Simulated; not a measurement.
**Mg2Sn: isotropic strain +3.00 %**

Consider Mg2Sn (space group Fm-3m, No. 225; a = 6.664 Å; relaxed with 0.1 eV smearing).

One thing is altered: every lattice vector is stretched by 3.00 %, atoms relaxed at fixed cell.

All numbers come from LDA, no SOC. Settings: 15×15×15 k-points, 0.1 eV Fermi–Dirac smearing.

The volume per atom rises by 2.29 Å³ (24.66 Å³ → 26.95 Å³) and the space group remains Fm-3m (No. 225). The shortest interatomic distance rises by 0.0866 Å to 2.972 Å and the energy increases by 26 meV/atom. The pressure goes from zero to -3.4 GPa and the band gap remains zero.

No phonon test of stability was made.
